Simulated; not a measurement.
rock salt SnTe, (001) cell, strained to PbTe -1.0% (held in plane at the lattice of PbTe strained by -1 %): strain +1.46 and +1.46 % in plane, -0.10 % along the normal after relaxing.

```yaml
crystal:
  lattice:
    - [4.59884, 0.00000, 0.00000]
    - [0.00000, 4.59884, 0.00000]
    - [0.00000, 0.00000, 6.40341]
  atoms:
    - { symbol: Sn, position: [0.00000, 0.00000, 0.00000] }
    - { symbol: Te, position: [0.50000, 0.50000, 0.00000] }
    - { symbol: Sn, position: [0.50000, 0.50000, 0.50000] }
    - { symbol: Te, position: [0.00000, 0.00000, 0.50000] }
```

Methods: PBE (plane waves to 420 eV, PAW); r2SCAN (plane waves to 500 eV, PAW); PBE with spin-orbit coupling (plane waves to 420 eV, PAW); HSE06 (plane waves to 420 eV, PAW); HSE06 with spin-orbit coupling (plane waves to 420 eV, PAW). Geometries and values that name no level are of the first. Values not marked SOC have no spin–orbit coupling. Its k-point mesh 7×7×5, Fermi–Dirac width 0.01 eV. HSE06 ran on meshes of its own (4×4×3); its edges and gaps are taken over the mesh and over extra points off it, mostly where PBE has its edges.

All levels ran on one geometry.

```tsv
level	mesh	gap (eV)	valence edge over the mean potential (eV)	conduction edge (eV)
PBE	7×7×5	0.12	0.95	1.07
r2SCAN	7×7×5	0.25	0.95	1.20
HSE06	4×4×3	0.37	0.82	1.19
PBE+SOC	7×7×5	under 0.05	–	–
HSE06+SOC	4×4×3	0.18	0.87	1.05
```
